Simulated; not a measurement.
The parent structure is PbS in the rock salt structure (space group Fm-3m, No. 225).

```
PbS
1.0
    0.00000     2.95152     2.95152
    2.95152     0.00000     2.95152
    2.95152     2.95152     0.00000
Pb S
1 1
Direct
  0.00000   0.00000   0.00000
  0.50000   0.50000   0.50000
```

Levels (PAW): PBEsol (420 eV, without spin-orbit coupling); r2SCAN (500 eV, no spin-orbit coupling); HSE06 (420 eV, no spin-orbit coupling).

One geometry, relaxed with PBEsol, under each level:

| level | band gap | lowest conduction level above the VBM at special points | electron mass | hole mass | pressure |
|---|---|---|---|---|---|
| PBEsol | 0.19 eV | L 0.19 eV; W 2.08 eV; K 3.23 eV; U 3.23 eV | 0.070 mₑ along k, 0.15 mₑ across (at L) | – | 0.0 kbar |
| r2SCAN | 0.55 eV | L 0.55 eV; W 2.42 eV; K 3.58 eV; U 3.58 eV | 0.16 mₑ along k, 0.17 mₑ across (at L) | 0.18 mₑ along k, 0.11 mₑ across (at L) | 22.6 kbar |
| HSE06 | 0.72 eV | L 0.72 eV; W 2.70 eV; K 3.90 eV; Γ 6.05 eV | – | – | – |

Single points use the geometry relaxed with PBEsol. Their cutoffs differ, which shifts pressures a little. HSE06 was sampled on its mesh, a few special points and the semilocal edge points, so its gap is an upper bound. Spin-orbit coupling, missing from the scalar runs, can matter with Pb. Masses are band curvatures over ±0.01 Å⁻¹ around the edge. Along k means along the line from Γ to the band edge. Stability against distortions was not tested. The base started in Pnma and relaxed to Fm-3m at this level. The zero or small gap of PbS can change with the level of theory.
